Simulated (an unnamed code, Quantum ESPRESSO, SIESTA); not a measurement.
Code comparison for GeTe (R3m, 2 atoms in the cell)

Self-consistent single point.

```yaml
crystal:
  lattice:
    - [2.05428, 1.18604, 3.60839]
    - [-2.05428, 1.18604, 3.60839]
    - [0.00000, -2.37208, 3.60839]
  atoms:
    - { symbol: Ge, position: [0.99223, 0.99223, 0.99223] }
    - { symbol: Te, position: [0.52878, 0.52878, 0.52878] }
```

Shared settings, as the unnamed code writes them: kpoints.mp_grid.grid = 10 10 10; magnetization.spin_orbit = true; scf.occupations.method = fixed. Potentials and cutoffs stand in the table.

```
code                                                                                                                                                                   model  pressure (GPa)  largest force (eV/Å)  gap on the mesh (eV)       cutoff
----------------  ----------------------------------------------------------------------------------------------------------------------------------------------------------  --------------  --------------------  --------------------  -----------
SIESTA            GGA PBE with spin-orbit coupling, numerical atomic orbitals TZP, PseudoDojo PBE fully relativistic norm-conserving potentials (rewritten from UPF to PSML)               –                 0.860                 0.381  grid 350 Ry
unnamed                                                                                                                              PBE with spin-orbit coupling, PAW files            4.29                 0.452                 0.359      default
Quantum ESPRESSO                                                                           PBE, spin-orbit coupling, PSlibrary fully relativistic PAW (PBE) pseudopotentials            4.36                 0.485                 0.358        40 Ry
```

A dash marks a value that a program does not give, or that is left out as unsure.

Gaps are read on the mesh.

The spread over the programs that give each value: pressure within 0.07 GPa; largest force within 0.408 eV/Å; gap on the mesh within 0.023 eV.

SIESTA uses small atom-centred bases, whose incompleteness enters pressures, forces and empty levels differently from a plane-wave cutoff. The unnamed code's pressure is given at a fixed set of plane waves, as the other plane-wave codes print theirs; with its correction for the finite basis it is 4.33 GPa. In the force vectors, SIESTA (by 0.392) lies more than 0.08 eV/Å from the median of the plane-wave programs.

The starting cell comes from a database of computed structures (which also holds hypothetical and non-ambient phases and stackings), without a prior relaxation at this level. Its lattice was rescaled by a random factor within 2.5 % of one.

Left out of this page: Elk (with a known weakness of the program).

Keys are those of the unnamed code.
